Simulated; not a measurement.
Consider the energy of one form of C over another. The value is E(A) − E(B), in meV per atom.

A: C (Pm-3n), 46 atoms in the cell; this is a structure built by hand that this text hasn't matched to a measured one, k-point mesh 5×5×5 on the run's own vectors.
```
CELL_PARAMETERS angstrom
      6.67174     0.00000     0.00000
      0.00000     6.67174     0.00000
      0.00000     0.00000     6.67174
ATOMIC_POSITIONS crystal
  C  0.11862 0.69424 0.00000
  C  0.31552 0.68448 0.31552
  C  0.18448 0.81552 0.18448
  C  0.80576 0.38138 0.50000
  C  0.38138 0.50000 0.19424
  C  0.18448 0.18448 0.18448
  C  0.31552 0.31552 0.31552
  C  0.30576 0.00000 0.11862
  C  0.50000 0.19424 0.38138
  C  0.61862 0.50000 0.19424
  C  0.81552 0.18448 0.18448
  C  0.68448 0.31552 0.31552
  C  0.00000 0.88138 0.30576
  C  0.00000 0.11862 0.30576
  C  0.88138 0.69424 0.00000
  C  0.19424 0.38138 0.50000
  C  0.00000 0.25000 0.50000
  C  0.00000 0.11862 0.69424
  C  0.19424 0.61862 0.50000
  C  0.00000 0.75000 0.50000
  C  0.00000 0.88138 0.69424
  C  0.31552 0.68448 0.68448
  C  0.18448 0.81552 0.81552
  C  0.50000 0.80576 0.38138
  C  0.50000 0.80576 0.61862
  C  0.68448 0.68448 0.31552
  C  0.81552 0.81552 0.18448
  C  0.50000 0.00000 0.25000
  C  0.69424 0.00000 0.11862
  C  0.80576 0.61862 0.50000
  C  0.68448 0.68448 0.68448
  C  0.81552 0.81552 0.81552
  C  0.69424 0.00000 0.88138
  C  0.50000 0.00000 0.75000
  C  0.11862 0.30576 0.00000
  C  0.25000 0.50000 0.00000
  C  0.30576 0.00000 0.88138
  C  0.38138 0.50000 0.80576
  C  0.18448 0.18448 0.81552
  C  0.31552 0.31552 0.68448
  C  0.50000 0.19424 0.61862
  C  0.61862 0.50000 0.80576
  C  0.81552 0.18448 0.81552
  C  0.68448 0.31552 0.68448
  C  0.75000 0.50000 0.00000
  C  0.88138 0.30576 0.00000
```

B: C (graphite, P6₃/mmc), 4 atoms in the cell, k-point mesh 18×18×6 on the run's own vectors.
```
CELL_PARAMETERS angstrom
      2.46501     0.00000     0.00000
     -1.23251     2.13476     0.00000
      0.00000     0.00000     6.74110
ATOMIC_POSITIONS crystal
  C  0.00000 0.00000 0.25000
  C  0.00000 0.00000 0.75000
  C  0.33333 0.66667 0.25000
  C  0.66667 0.33333 0.75000
```

Computed with an electronic-structure code (plane waves, PAW), its PAW set soft_1, cutoff 420 eV, 500 eV for r2SCAN. The structures are at rest with PBE+D3(BJ); other levels are single points on them. Neutral cells; Fermi-Dirac smearing of at most 0.05 eV in the solids, energies taken to zero width. The lattices are those relaxed with PBE+D3(BJ), so at other levels the solids can be strained, which adds to the spread. Larger cells are relaxed from a start prepared with the learned potential CHGNet, on a coarser mesh till forces fall under 0.03 eV/Å, which some starts already meet. A dispersion term (D3(BJ), or D4 for r2SCAN) was computed beside these levels and is taken off wherever the name lacks it. Nuclei at rest; no vibrational terms. Cells are local rest points, mostly with their start's symmetry. No phonons were computed, so the higher form may be unstable once its symmetry is let go.

Give the value at the level r2SCAN.

250 meV/atom for A less B, so C (graphite, P6₃/mmc) (B) lies lower.

List the value at the remaining levels and say how far they part.


```
Level       value (meV/atom)  less r2SCAN
----------  ----------------  -----------
PBE                      227          -23
PBE+D3(BJ)               216          -34
```

The levels span 34 meV/atom, from PBE+D3(BJ) (216) to r2SCAN (250).

The program is an electronic-structure code.
